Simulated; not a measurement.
CsH (Fm-3m), PBEsol, rigid bands: band gap 2.07 eV, N_c = 3.13e19 cm⁻³ and N_v = 5.71e19 cm⁻³ at 300 K, conductivity masses of 0.455 mₑ (electrons) and 0.686 mₑ (holes). Take k_BT = 0.02585 eV.

What thermal injection velocity √(2k_BT/πm) limits a ballistic channel?

7.98e6 cm/s for electrons and 6.50e6 cm/s for holes, a ratio of √(m_h/m_e) = 1.23, for dilute carriers.

A film of it is 3 nm thick. Estimate the confinement energies in an infinite well.

ħ²π²/(2m t²) = 0.376 eV·nm²/(m/mₑ × t²) gives 91.8 meV for electrons and 60.9 meV for holes, so the gap would widen to about 2.22 eV. Finite barriers and nonparabolic bands lower this, and with several valleys or bands the heaviest mass along the normal sets the lowest level, not this average.

What built-in voltage has an abrupt junction with N_A = 1e16 and N_D = 1e18 cm⁻³, all dopants ionised?

V_bi = E_g/e − (k_BT/e) ln(N_c N_v/(N_A N_D)) = 2.07 − 0.02585 × 12.09 = 1.76 V. It follows the computed gap one for one.

Rigid, parabolic bands with the computed gap; masses take one relaxation time for all states. Spin-orbit coupling is left out; where it splits the top of the valence band, N_v and the p-type Seebeck coefficient come out somewhat high without it.

Formula and space group known from diffraction (Crystallography Open Database), not checked to be the room-temperature form: CsH (Fm-3m).
